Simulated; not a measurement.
Space group F-43m (No. 216); a = b = c = 5.675 Å, α = β = γ = 90.00°

```
atom  site  symmetry       x       y       z
----  ----  --------  ------  ------  ------
As      4d      -43m  0.7500  0.7500  0.7500
Al      4a      -43m  0.0000  0.0000  0.0000
```
(The calculation used a cell of 2 atoms; values per cell refer to that cell.)

Dynamical quadrupoles are not included in the interpolation of the phonons between the solved wave vectors. Unless called populations, κ holds the coherence term between modes besides the Boltzmann populations.

Task: Estimate the lattice thermal conductivity at 1000 K from a three-phonon Boltzmann calculation with natural isotopes, PBEsol density-functional theory (plane waves, PAW) (third-order constants from a 54-atom supercell out to 5.2 Å, harmonic mesh 6×6×6, k mesh 6×6×6, scattering mesh 15×15×15).

Result: κ = 24 W/(m K). Supercell, cutoff and meshes were set by a common rule and not converged for this crystal in particular.

The PAW data sets were generated under PBE and serve the other functionals too.

The program is an electronic-structure code.
